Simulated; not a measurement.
Results of r²SCAN (plane waves, PAW) for antifluorite Be2C.

Settings: plane-wave cutoff 560 eV, 14×14×14 k mesh, Fermi–Dirac smearing 0.01 eV, scalar-relativistic PAW data made under PBE.

Pressure at four volumes; x = ln(V/6.722 Å³). One pressure is withheld.

```
V (Å³/atom)        x  P (GPa)
-----------  -------  -------
6.318        -0.0620    14.30
6.722         0.0000     0.04
6.991         0.0392    -7.54
7.125         0.0582        ?
```

Q: Pass a parabola P(x) through the three rows shown, estimate the bulk modulus and its pressure derivative near zero pressure, and predict the withheld pressure.

A: Slopes between the rows: (0.04 − (14.30))/(0.0000 − (-0.0620)) = -230.00 and (-7.54 − (0.04))/(0.0392 − (0.0000)) = -193.37 GPa. Their difference over the span 0.1012 is c = 36.63/0.1012 = 362.0 GPa, so P(x) = 14.30 + (-230.00)(x − (-0.0620)) + 362.0 (x − (-0.0620))(x − (0.0000)). At the middle row B = −dP/dx = −[-230.00 + 362.0 × 0.0620] = 207.6 GPa, and B′ = dB/dP = 2c/B = 3.5. At x = 0.0582 the parabola gives -10.81 GPa; the run gives -10.86 GPa. The Birch–Murnaghan fit to the energies at all volumes has B0 = 207 GPa and B′ = 3.5.
